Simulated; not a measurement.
PtS2, pressure series

The parent structure is PtS$_{2}$ in the CdI2 type structure (space group P-3m1, No. 164; layered, stacked along the Cartesian z axis).

```
CELL_PARAMETERS angstrom
      3.58361     0.00000     0.00000
     -1.79180     3.10349     0.00000
      0.00000     0.00000     4.65640
ATOMIC_POSITIONS crystal
  Pt 0.00000 0.00000 0.00000
  S  0.66667 0.33333 0.25900
  S  0.33333 0.66667 0.74100
```

Cell and atoms are relaxed at each pressure.

Computed with PBE-D3(BJ) (plane waves to 420 eV, PAW, without spin-orbit coupling).

Notes on the quantities. enthalpy: H = E + PV relative to the base's energy.

```csv
variant,volume per atom,c/a ratio,band gap,enthalpy
base,17.26 Å³,1.299,zero,–
pressure −1 GPa,17.82 Å³,1.339,___,-0.11 eV/atom
pressure 3 GPa,16.35 Å³,___,zero,+0.31 eV/atom
pressure 7 GPa,15.66 Å³,1.211,zero,+0.71 eV/atom
pressure 15 GPa,14.73 Å³,1.177,zero,+1.47 eV/atom
pressure 30 GPa,13.63 Å³,1.150,zero,+2.79 eV/atom
pressure 50 GPa,___,1.135,zero,+4.43 eV/atom
pressure 75 GPa,11.83 Å³,1.124,zero,+6.34 eV/atom
pressure 100 GPa,___,1.122,zero,+8.13 eV/atom
```

Task: Fill in the withheld entries from the trend.

Result: 
- pressure −1 GPa, band gap: 0.25 eV
- pressure 3 GPa, c/a ratio: 1.244
- pressure 50 GPa, volume per atom: 12.67 Å³
- pressure 100 GPa, volume per atom: 11.20 Å³

With Pt present, leaving out spin-orbit coupling can change the band edges. Load acts through the strain it causes; cell and atoms are relaxed under it. No phonon test of stability was made. Competing high-pressure phases were not computed. The final runs are not spin-polarised. The zero or small gap of PtS2 can change with the level of theory.

The program is an electronic-structure code.
